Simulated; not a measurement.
```xyz
20
Lattice="3.8516 0.0000 0.0000 -1.9258 3.3356 0.0000 0.0000 0.0000 31.7778" Properties=species:S:1:pos:R:3 pbc="T T T"
Si     0.0000     0.0000     0.0119
Si     0.0000     0.0000     2.3759
Si     0.0000     2.2237     3.1736
Si     0.0000     2.2237     5.5567
Si     0.0000     0.0000     6.3570
Si     0.0000     0.0000     8.7375
Si     0.0000     2.2237     9.5378
Si     0.0000     2.2237    11.9209
Si     0.0000     0.0000    12.7186
Si     0.0000     0.0000    15.0825
Si     0.0000     4.4474    15.8803
Si     0.0000     4.4474    18.2634
Si     0.0000     0.0000    19.0639
Si     0.0000     0.0000    21.4448
Si     0.0000     4.4474    22.2455
Si     0.0000     4.4474    24.6268
Si     0.0000     0.0000    25.4275
Si     0.0000     0.0000    27.8084
Si     0.0000     4.4474    28.6089
Si     0.0000     4.4474    30.9920
```

Level of theory: PBE (plane waves to 420 eV, PAW). Spin–orbit coupling is left out; PBE gaps are too small against experiment. Its k-point mesh 9×9×2, Fermi–Dirac width 0.01 eV.

Question: This stack holds a planar fault. Which, and at what energy?

Answer: 2 × I1 fault in 2H of Si (in a parent form that need not be the stable one), layers chhhchhhhh; about -37 mJ/m² each.
